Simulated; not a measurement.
Step 1 of the relaxation of Zn on the Al site in corundum, charge +1: positions (Å) and forces (eV/Å). Method: PBE, PAW (plane waves to 420 eV). 2×2×2 Γ-centred k-points, spin-polarised from a moment of 2 μB. The relaxation began from the geometry relaxed at the charge before, with small random moves.

```
120
Lattice="9.6175 0.0000 0.0000 -4.8088 8.3290 0.0000 0.0000 0.0000 13.1251" Properties=species:S:1:pos:R:3:forces:R:3 pbc="T T T"
Zn    -0.0254    -0.0048     1.8267    0.6011    0.1858    0.1342
Al    -0.0220    -0.0137     4.5799    0.4856    0.1640    0.6000
Al     0.0021    -0.0002     8.5125    0.0741    0.0384    0.0282
Al    -0.0269     0.0093    11.2119    0.7362   -0.4178   -0.5132
Al    -0.0201     2.8297     0.2283   -0.0221   -0.2898    0.0171
Al     0.0324     2.7677     4.1498   -0.2701    0.6853    0.0834
Al    -0.0023     2.7738     6.8197    0.1060    0.1347    0.1105
Al     0.0130     2.7768    10.6849    0.0061   -0.0569   -0.2493
Al     2.4346     1.4109     2.4402   -0.3765   -0.1393   -0.1341
Al     2.4030     1.3937     6.3230   -0.1264    0.0234    0.0950
Al     2.4063     1.3893     9.0040   -0.1021   -0.0056   -0.0388
Al     2.3966     1.3850    12.8401    0.2387    0.3043    0.1289
O     -0.7646     1.2844     3.3394   -0.0459    0.0866    0.0499
O     -1.6606     2.8852     9.8453   -0.0225    0.0688    0.1330
O     -0.7299     1.4662    12.0352   -0.3213    0.6764    0.5604
O     -1.4732     2.7820     5.4837   -0.0694   -0.0325   -0.1753
O      1.5060     0.0087     3.3337    0.1720    0.4505   -0.0257
O      0.7360     1.2710     9.8511    0.0605    0.0036    0.0528
O      0.7399     1.5156     5.4500    0.0194   -0.2721    0.0924
O     -0.7377     4.0557    12.0324    0.0583   -0.2053    0.0949
O      1.6743     0.1174     7.6654   -0.0484   -0.0061   -0.0850
O      0.9993     1.5082     1.0389   -0.1432   -0.2449    0.5229
O      1.4766     2.7876    12.0058   -0.0743    0.0548    0.0313
O      0.7338     4.0559     5.4762    0.1228   -0.0133   -0.0812
O      3.1218     0.1032     1.1316    0.1734    0.2663   -0.1170
O      1.6644     2.6647     7.6627    0.0397   -0.0413   -0.0407
O      3.3297    -0.0043     9.8471    0.0714    0.0714    0.0263
O      1.6636     2.9305     3.2816    0.2154   -0.6975   -0.2410
O      3.8749     1.3944     7.6582    0.0011   -0.1114    0.0341
O      3.1546     2.6785     1.0951   -0.0785   -0.0390    0.1002
Al    -2.4021     4.1625     1.9500    0.0459    0.0568    0.0561
Al    -2.4107     4.1679     4.6229    0.1975    0.0192    0.0780
Al    -2.4064     4.1615     8.5035    0.1039    0.0378   -0.0130
Al    -2.3973     4.1639    11.1796   -0.1522   -0.0906   -0.1043
Al    -2.3695     6.9327     0.2725    0.2455    0.1367   -0.7362
Al    -2.3723     6.9435     4.1703   -0.1328   -0.3177   -0.1443
Al    -2.4133     6.9403     6.8166    0.0882   -0.0121    0.3052
Al    -2.4112     6.9379    10.6860   -0.0185   -0.0824    0.1282
Al     0.0017     5.5581     2.4324   -0.0067   -0.0767    0.2205
Al    -0.0001     5.5539     6.3246    0.0275   -0.0726    0.0271
Al     0.0014     5.5584     8.9986   -0.0346   -0.1040   -0.0295
Al     0.0000     5.5492    12.8825   -0.0694    0.2456   -0.1832
O     -3.1296     5.4690     3.3048   -0.0782   -0.3980   -0.2311
O     -4.0716     7.0523     9.8517   -0.1283    0.1126    0.0647
O     -3.1324     5.6539    12.0062   -0.2391    0.1167    0.2644
O     -3.8591     6.9760     5.4821   -0.3033   -0.4003    0.0911
O     -0.9322     4.1737     3.2852    0.0510   -0.2677    0.0207
O     -1.6698     5.4389     9.8368    0.0872    0.0020    0.0741
O     -1.6648     5.6589     5.4728   -0.0308    0.1305    0.0867
O     -3.1227     8.2241    12.0702   -0.5815   -0.4249   -0.4601
O     -0.7344     4.2791     7.6632   -0.0587   -0.0721   -0.0809
O     -1.4692     5.5412     1.0893    0.0998   -0.1348    0.1193
O     -0.9291     6.9430    12.0336    0.0227   -0.1016    0.1201
O     -1.6529     8.2150     5.4835   -0.0229    0.1601   -0.1242
O      0.7378     4.2888     1.0913    0.0158    0.0481   -0.0495
O     -0.7325     6.8265     7.6565   -0.1250    0.0899   -0.0678
O      0.9336     4.1658     9.8433    0.0064    0.1088    0.0013
O     -0.7388     7.0511     3.2865    0.1336    0.1046   -0.0052
O      1.4721     5.5511     7.6562    0.1024    0.0855   -0.0271
O      0.7253     6.8261     1.0866   -0.1327    0.0421    0.0776
Al     4.8021     0.0064     1.9459    0.1225   -0.0876   -0.0863
Al     4.8150     0.0062     4.6256   -0.0021    0.0667    0.0570
Al     4.8057     0.0008     8.5066    0.0558    0.0167   -0.1044
Al     4.7973     0.0001    11.1772    0.0016    0.0013   -0.0768
Al     4.8082     2.7753     0.2362    0.1207   -0.0447   -0.2412
Al     4.8079     2.7816     4.1269    0.0539   -0.0126    0.1787
Al     4.8077     2.7727     6.8131    0.0303    0.0419    0.0361
Al     4.8145     2.7769    10.6838    0.0331   -0.0205   -0.0541
Al     7.2409     1.4068     2.4472   -0.7653   -0.0067   -0.0039
Al     7.2153     1.3901     6.3151   -0.1918    0.1550    0.3203
Al     7.2181     1.3889     9.0010   -0.0755    0.0016   -0.0738
Al     7.2087     1.3575    12.8913   -0.3863    0.6020   -0.5207
O      4.0800     1.2766     3.2831   -0.0812    0.1079    0.0875
O      3.1448     2.8928     9.8454   -0.0056   -0.0352   -0.0429
O      4.0697     1.5072    12.0222   -0.0621   -0.0897    0.1270
O      3.3353     2.7713     5.4712    0.0109    0.0957   -0.1079
O      6.2599     0.0076     3.2579    0.4082   -0.0210    0.3473
O      5.5438     1.2785     9.8353   -0.0544   -0.0100    0.1025
O      5.5428     1.5071     5.4722    0.0502   -0.0374   -0.1138
O      4.0720     4.0505    12.0250   -0.0386    0.0592    0.1567
O      6.4728     0.1188     7.6623    0.1185   -0.0670   -0.0956
O      5.7214     1.4020     1.0952   -0.1257   -0.1551    0.0394
O      6.2785     2.7718    12.0295    0.1985   -0.0732    0.0717
O      5.5474     4.0541     5.4773   -0.0530    0.0227   -0.1160
O      7.8154     0.1485     1.0954    0.1094   -0.7895   -0.3533
O      6.4758     2.6590     7.6592    0.0382    0.1077   -0.0227
O      8.1481     0.0079     9.8507   -0.0387   -0.1992    0.1640
O      6.4795     2.8921     3.2828   -0.0810    0.1636    0.1523
O      8.6890     1.3931     7.6646   -0.0199   -0.1148   -0.0759
O      7.9310     2.6493     1.1250    0.5587    0.1780   -0.4269
Al     2.4085     4.1650     1.9429   -0.0671    0.3284    0.1317
Al     2.4091     4.1644     4.6192   -0.1202    0.1612    0.1674
Al     2.4065     4.1635     8.5056   -0.0812    0.0473   -0.0877
Al     2.4117     4.1736    11.1734   -0.0618   -0.0650   -0.1049
Al     2.3751     6.8953     0.2296   -0.0904    0.4217    0.1462
Al     2.3784     6.9747     4.1470   -0.2840   -0.5933   -0.1399
Al     2.4093     6.9511     6.8169   -0.1825   -0.0671    0.2769
Al     2.4008     6.9513    10.6931   -0.1191   -0.0556   -0.3524
Al     4.8453     5.5689     2.4420   -0.2684   -0.6716   -0.0495
Al     4.8117     5.5511     6.3211    0.1292    0.1654    0.1041
Al     4.8135     5.5542     9.0023   -0.0665    0.0488   -0.0002
Al     4.7844     5.5507    12.8572    0.7348   -0.4277    0.0638
O      1.6611     5.4428     3.2839    0.1168    0.2830    0.1109
O      0.7353     7.0583     9.8363    0.0289   -0.0379    0.1228
O      1.6707     5.6683    12.0340   -0.0647   -0.0777   -0.0051
O      0.9276     6.9478     5.4744    0.1005    0.0577   -0.1068
O      3.8718     4.1624     3.2865    0.2241    0.0983   -0.1114
O      3.1423     5.4431     9.8524   -0.0110    0.0688    0.0161
O      3.1359     5.6622     5.4895    0.0992    0.1669   -0.1569
O      1.6520     8.2152    12.0127    0.2730   -0.1417    0.1485
O      4.0741     4.2747     7.6627    0.0008    0.0409   -0.0666
O      3.3155     5.5788     1.1196    0.5307   -0.1373   -0.1589
O      3.8887     6.9140    12.0523   -0.3898    0.7019   -0.0903
O      3.1237     8.2428     5.4715    0.2254   -0.4885   -0.3440
O      5.5444     4.2549     1.0965   -0.0018    0.3575    0.1824
O      4.0685     6.8291     7.6639    0.0789    0.0287   -0.0665
O      5.7389     4.1664     9.8396    0.0443   -0.1085    0.0495
O      4.0875     6.9685     3.3489   -0.4245    0.5962    0.2853
O      6.2827     5.5545     7.6673   -0.0778    0.0296   -0.1570
O      5.6323     6.7299     1.0748   -0.7989   -0.1700    0.1953
```

The cell's energy here lies 0.42 eV above the relaxed end, reached after 6 steps.
